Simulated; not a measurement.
```
CELL_PARAMETERS angstrom
      4.12556     0.00000     0.00000
     -2.06278     3.57284     0.00000
      0.00000     0.00000    31.90000
ATOMIC_POSITIONS crystal
  Se 0.33333 0.66667 0.28944
  Bi 0.66667 0.33333 0.33896
  Se 0.00000 0.00000 0.39968
  Bi 0.33333 0.66667 0.46033
  Se 0.66667 0.33333 0.50979
  I  0.33333 0.66667 0.60940
  Mg 0.00000 0.00000 0.66199
  I  0.66667 0.33333 0.71474
```

Values marked by level come from PBE+D3(BJ) (plane waves to 420 eV, PAW); PBE+D3(BJ) with spin-orbit coupling (plane waves to 420 eV, PAW); HSE06 (plane waves to 420 eV, PAW). Geometries and values that name no level are of the first. Values not marked SOC have no spin–orbit coupling. Its k-point mesh 9×9×1, Fermi–Dirac width 0.01 eV. HSE06 ran on meshes of its own (6×6×1); its edges and gaps are taken over the mesh and over extra points off it, mostly where PBE has its edges. A dipole correction is on.

Question: Name the layers and their stacking, and give its binding, gap and band alignment.

Answer: MgI2 (1×1) on Bi2Se3 (1×1), started at antiparallel, no shift (MgI2 octahedral (1T); facing atoms over hollows or bridges; layers strained to one cell).
The step of the vacuum level across the stack (top less bottom) is -0.15 eV and the in-plane strain of MgI2 against the same sheet relaxed alone is -0.2 %. The interaction energy of the frozen layers comes out as -16.6 meV/Å² and the interaction energy without the D3 term at this geometry is +2.4 meV/Å². The PBE gap over the mesh and listed points off it is 0.95 eV, indirect (lowest direct gap 1.10 eV), the valence and conduction edges under the vacuum level of the lower face is 5.94 and 4.99 eV and the HSE06 gap at the same geometry comes out as 1.47 eV. The PBE+SOC gap at the same geometry comes out as 0.43 eV. The valence and conduction offsets, upper less lower, from the shift of the potential inside the sheets is -0.54 and +2.16 eV, the pair of offsets from the separate layers' vacuum levels is -0.38 and +2.32 eV and the alignment comes out as type I (straddling).
